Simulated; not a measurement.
```xyz
28
Lattice="3.0078 0.0000 0.0000 0.0000 4.2536 0.0000 0.0000 0.0000 21.4040" Properties=species:S:1:pos:R:3 pbc="T T T"
Mg     0.0000     0.0000    -0.0101
O      0.0000     2.1268     0.0315
Mg     1.5039     2.1268     1.5111
O      1.5039     0.0000     1.5024
Mg     0.0000     0.0000     3.0081
O      0.0000     2.1268     3.0121
Mg     1.5039     2.1268     4.5143
O      1.5039     0.0000     4.5143
Mg     0.0000     0.0000     6.0206
O      0.0000     2.1268     6.0166
Mg     1.5039     2.1268     7.5176
O      1.5039     0.0000     7.5263
Mg     0.0000     0.0000     9.0387
O      0.0000     2.1268     8.9972
Zn     1.5039     2.1268    10.5527
O      1.5039     0.0000    10.5300
Zn     0.0000     0.0000    12.0987
O      0.0000     2.1268    12.1050
Zn     1.5039     2.1268    13.6613
O      1.5039     0.0000    13.6576
Zn     0.0000     0.0000    15.2164
O      0.0000     2.1268    15.2164
Zn     1.5039     2.1268    16.7715
O      1.5039     0.0000    16.7751
Zn     0.0000     0.0000    18.3340
O      0.0000     2.1268    18.3277
Zn     1.5039     2.1268    19.8801
O      1.5039     0.0000    19.9027
```

Methods: PBE (plane waves to 420 eV, PAW); HSE06 (plane waves to 420 eV, PAW). Geometries and values that name no level are of the first. Scalar-relativistic, without spin–orbit coupling; PBE gaps are too small against experiment. Its k-point mesh 8×6×1, Fermi–Dirac width 0.01 eV. HSE06 ran on meshes of its own (6×4×1, 7×5×7, 7×5×6); its edges and gaps are taken over the mesh and over extra points off it, mostly where PBE has its edges.

Task: This cell holds two materials in layers. Name them, and give its gap and band alignment.

Result: A (110) superlattice of 7 layers of MgO and 7 of ZnO (both in the rock salt type), in-plane lattice that of MgO; the cell holds Mg7O14Zn7 (ZnO held in this type, which need not be the stable form). Offsets are the edge of ZnO less that of MgO.
* **strain of bulk ZnO held on this lattice, in plane and along the normal**: -1.76 %, then +1.70 %
* **PBE gap of the superlattice over the mesh and listed points off it**: 1.51 eV
* **HSE06 gap of the superlattice over the mesh and listed points off it**: 3.21 eV
* **valence offset, ZnO less MgO (PBE)**: +0.82 eV
* **valence offset, ZnO less MgO (HSE06 edges on the PBE line-up)**: +0.76 eV
